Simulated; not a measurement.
Consider SnSe₂ in the CdI2 type structure (space group P-3m1, No. 164; a = 3.7936 Å, c = 5.7438 Å; layered, stacked along the Cartesian z axis). Axes: x lies along a and z along c of the hexagonal cell.

Structures relaxed with PBEsol-D3(BJ), no spin-orbit coupling.

Base:

Simulated powder pattern, Cu Kα1, λ = 1.54056 Å (kinematic, ideal powder, no thermal factors, no anomalous dispersion; the 8 strongest lines at most, above 2 %, up to 2θ = 90°):

| 2θ (°) | I/Imax (%) | hkl |
|---|---|---|
| 15.41 | 22 | (001) |
| 31.34 | 100 | (011) |
| 41.74 | 50 | (102) |
| 47.92 | 32 | (110) |
| 58.38 | 16 | (201) |
| 65.39 | 13 | (022) |
| 78.79 | 14 | (121) |
| 85.03 | 13 | (212) |

Now apply this change: compressive biaxial strain of 2.00 % in the plane normal to [001], as in epitaxy on a mismatched substrate; the out-of-plane cell vector and the atoms relax.

Q: How do the reflections move or split?

A: 
Simulated powder pattern, Cu Kα1, λ = 1.54056 Å (kinematic, ideal powder, no thermal factors, no anomalous dispersion; the 8 strongest lines at most, above 2 %, up to 2θ = 90°):

```json
[
 {"2θ (°)": "15.05", "I/Imax (%)": "25", "hkl": "(001)"},
 {"2θ (°)": "31.65", "I/Imax (%)": "100", "hkl": "(011)"},
 {"2θ (°)": "41.55", "I/Imax (%)": "52", "hkl": "(102)"},
 {"2θ (°)": "48.96", "I/Imax (%)": "31", "hkl": "(110)"},
 {"2θ (°)": "54.76", "I/Imax (%)": "13", "hkl": "(103)"},
 {"2θ (°)": "59.48", "I/Imax (%)": "16", "hkl": "(201)"},
 {"2θ (°)": "66.11", "I/Imax (%)": "13", "hkl": "(022)"},
 {"2θ (°)": "80.54", "I/Imax (%)": "13", "hkl": "(121)"}
]
```

The indices refer to the base's conventional cell; one index is shown for lines that coincide.

Whether these cells are dynamically stable was not tested. The final runs are not spin-polarised.
